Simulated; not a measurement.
Input and output of a self-consistent single point for SnO₂ (Cmm2, 6 atoms in the cell) (unnamed code).

Level of theory: PBE (plane waves, PAW; the unnamed code).

```
CELL_PARAMETERS angstrom
      4.72578     0.00000     0.00000
      0.00000     4.72578     0.00000
      0.00000     0.00000     3.18043
ATOMIC_POSITIONS crystal
  Sn 0.00000 0.00000 0.01572
  Sn 0.50000 0.50000 0.50000
  O  0.30700 0.30700 0.00000
  O  0.80700 0.19300 0.50000
  O  0.19300 0.80700 0.50000
  O  0.69300 0.69300 0.00000
```

Reference input (self-consistent single point, DFT, PBE, plane waves, default PAW files): basis.ecutwfc = 420 eV; kpoints.mp_grid.grid = 5 5 8; hamiltonian.xc = pbe; hamiltonian.pseudopotentials = {kind: paw} (the program's default PAW files); scf.occupations.method = fermi_dirac; scf.occupations.width = 0.01 eV. This run's input differs from it in these lines:

Unnamed-code input:
```diff
@@ -16,3 +16,4 @@
   mp_grid:
-    grid: [5, 5, 8]
+    grid: [6, 6, 9]
+    shift: [0.5, 0.5, 0.5]
 hamiltonian:
```

Log, with long lists cut:

```
SCF iter   1: F=—  HF=-14317.773546 eV  |F-HF|=—  |Δ(HF+E_count)|=         —  Δρ=1.10e-3  dr2=2.61e-4  ethr=1.77e-3  ⟨swp⟩=6.2  Hψ=8486  notcnv=0
all-band conjugate gradients solve this SCF's bands
preconditioner: auto → Resta (q_TF=auto, 2.590 Å⁻¹)
SCF iter   2: F=—  HF=-14317.775119 eV  |F-HF|=—  |Δ(HF+E_count)|=   1.57e-3  Δρ=6.00e-4  dr2=7.80e-5  ethr=5.02e-7  ⟨swp⟩=2.9  Hψ=4632  notcnv=0  defer=85
SCF iter   3: F=—  HF=-14317.775383 eV  |F-HF|=—  |Δ(HF+E_count)|=   2.63e-4  Δρ=1.90e-4  dr2=1.96e-5  ethr=1.50e-7  ⟨swp⟩=2.8  Hψ=3412  notcnv=0  defer=85
SCF iter   4: F=—  HF=-14317.775389 eV  |F-HF|=—  |Δ(HF+E_count)|=   6.39e-6  Δρ=4.85e-5  dr2=8.07e-7  ethr=3.77e-8  ⟨swp⟩=2.0  Hψ=2562  notcnv=0  defer=85
SCF iter   5: F=—  HF=-14317.775390 eV  |F-HF|=—  |Δ(HF+E_count)|=   9.67e-7  Δρ=1.90e-5  dr2=1.27e-7  ethr=1.55e-9  ⟨swp⟩=2.0  Hψ=3160  notcnv=0  defer=85
SCF iter   6: F=-14317.775390 eV  HF=-14317.775390 eV  |F-HF|=5.09e-11  |Δ(HF+E_count)|=   3.26e-7  Δρ=5.89e-6  dr2=1.75e-8  ethr=1.92e-10  ⟨swp⟩=8.8  Hψ=8111  notcnv=0
SCF 1 converged in 6 iterations: F = -14317.775390 eV  dr2 = 1.75e-8
Free energy (F): -14317.775390 eV
Internal energy: -14317.775390 eV  (E = F + TS)
E sigma→0 (E₀):  -14317.775390 eV
Fermi energy:    10.547494 eV
--- Forces (eV/Å), atoms counted from 1 ---
  atom   1  Sn    -0.00000000     0.00000000    -1.12600798
  atom   2  Sn     0.00000000    -0.00000000     0.01136828
  atom   3  O     -0.20617448    -0.20617448     0.01125896
  atom   4  O     -0.24752454     0.24752454     0.54606009
  atom   5  O      0.24752454    -0.24752454     0.54606009
  atom   6  O      0.20617448     0.20617448     0.01125896
--- Stress (GPa, compression-positive) ---
       11.794330      -0.213860      -0.000000
       -0.213860      11.794330       0.000000
       -0.000000       0.000000      15.195583
  P = ⅓ Tr σ = 12.9281 GPa (129.281 kbar)
  The stress holds the Pulay correction. Without it, at fixed plane waves, as pw.x and ABINIT print it: P = 12.0797 GPa
```

The run converged in 6 iterations. Against the reference run the free energy hardly moves (within 1 meV/atom), the pressure stays at 12.93 GPa, the largest force stays at 1.126 eV/Å and the gap on the mesh goes from 1.361 to 2.010 eV.

The starting cell has typed, rounded lattice constants, without a prior relaxation at this level. Its lattice was rescaled by up to half a per cent. One atom was moved a little off its site on purpose. Forces in this geometry exceed 1 eV/Å. The unnamed code's pressure includes its estimate of the finite-basis (Pulay) stress. Without the estimate this run gives 12.08 GPa. Another mesh or the band path of this cell gives a smaller gap, so this value is not converged in the mesh.
